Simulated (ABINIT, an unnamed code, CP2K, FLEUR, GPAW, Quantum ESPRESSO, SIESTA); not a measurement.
Ga₂Pt (P1, 3 atoms in the cell) computed with different codes at matched settings

Self-consistent single point.

```yaml
crystal:
  lattice:
    - [0.00000, 2.96792, 2.96792]
    - [2.96792, 0.00000, 2.96792]
    - [2.96792, 2.96792, 0.00000]
  atoms:
    - { symbol: Ga, position: [0.74944, 0.75120, 0.74284] }
    - { symbol: Ga, position: [0.22309, 0.26757, 0.25428] }
    - { symbol: Pt, position: [0.02747, 0.98123, 0.00288] }
```

All programs got the same cell, k-point mesh and kind of occupations (in the unnamed code's words: kpoints.mp_grid.grid = 6 6 6; scf.occupations.method = fermi_dirac; scf.occupations.width = 0.1 eV); potentials, basis and cutoffs are each program's usual ones.

| code | model | pressure (GPa) | largest force (eV/Å) | k-points | cutoff |
|---|---|---|---|---|---|
| CP2K | LDA (Pade form), GPW, TZVP-MOLOPT-SR-GTH basis, GTH-PADE potentials (GTH_POTENTIALS) | -5.17 | 0.704 | 112 | grid 600 Ry |
| unnamed code | LDA (PW92), PAW files made with PBE | -2.90 | 1.055 | 112 | default |
| SIESTA | LDA PW92, numerical atomic orbitals DZP, PseudoDojo LDA standard norm-conserving potentials (rewritten from UPF to PSML) | -1.64 | 1.201 | 132 | grid 350 Ry |
| GPAW | LDA (Perdew-Wang 92), GPAW PAW datasets LDA (gpaw-data 1.0.1) | -2.53 | 1.082 | 112 | 600 eV |
| ABINIT | LDA (PW92), norm-conserving pseudopotentials (PseudoDojo nc-sr-04 LDA standard) | -2.98 | 1.047 | 112 | 42 Ha |
| FLEUR | LDA (Vosko-Wilk-Nusair), all-electron FLAPW (FLEUR), scalar-relativistic valence | – | 1.067 | 112 | Kmax 3.7 1/bohr |
| Quantum ESPRESSO | LDA (PZ), GBRV 1.5 ultrasoft (LDA) pseudopotentials | -3.04 | 1.063 | 112 | 50 Ry |

Size of the force on each atom (eV/Å): Sizes of forces hide their directions.

```csv
code,Ga1,Ga2,Pt3
CP2K,0.224,0.537,0.704
unnamed code,0.387,0.720,1.055
SIESTA,0.423,0.844,1.201
GPAW,0.393,0.746,1.082
ABINIT,0.385,0.714,1.047
FLEUR,0.393,0.728,1.067
Quantum ESPRESSO,0.390,0.726,1.063
```

A dash marks a value that a program does not give, or that is left out as unsure.

The spread over the programs that give each value: pressure within 3.53 GPa; largest force within 0.497 eV/Å.

The starting cell comes from a database of computed structures (which also holds hypothetical and non-ambient phases and stackings), without a prior relaxation at this level. Its atoms were displaced at random from the sites of space group no. 225. On the unnamed code's run: Spin-orbit coupling is off. Spin polarisation is off. In the base run, forces exceed 1 eV/Å.

Q: Why do the programs differ, and what cannot be compared?

A: Differences of this kind can come from the potentials, where these differ, and from what each basis and cutoff leave unconverged. The valence holds different numbers of electrons (CP2K 44, the unnamed code 44, SIESTA 44, GPAW 22, ABINIT 44, FLEUR 42, Quantum ESPRESSO 54). The zero of total energies and Fermi levels follows the potentials and each program's conventions, so they are not compared here. CP2K and SIESTA use small atom-centred bases, whose incompleteness enters pressures, forces and empty levels differently from a plane-wave cutoff. FLEUR treats all electrons, but the usual bases taken here (sphere radii, linearisation, local orbitals, empty states) were not tested for convergence, so the values are no reference for the others. The unnamed code's pressure is given at a fixed set of plane waves, as the other plane-wave codes print theirs; with its correction for the finite basis it is -2.86 GPa. The same LDA comes in different parametrisations, which differ slightly. The programs reduce the same mesh by symmetry to different extents, which changes the work and not the result. In the pressure, CP2K (by 2.23) and SIESTA (by 1.30) lie more than 1 GPa from the median of the plane-wave programs. In the force vectors, CP2K (by 0.360) and SIESTA (by 0.142) lie more than 0.08 eV/Å from the median of the plane-wave programs.

Left out of this page: Elk (not drawn, or without a comparable value).

Keys are those of the unnamed code.
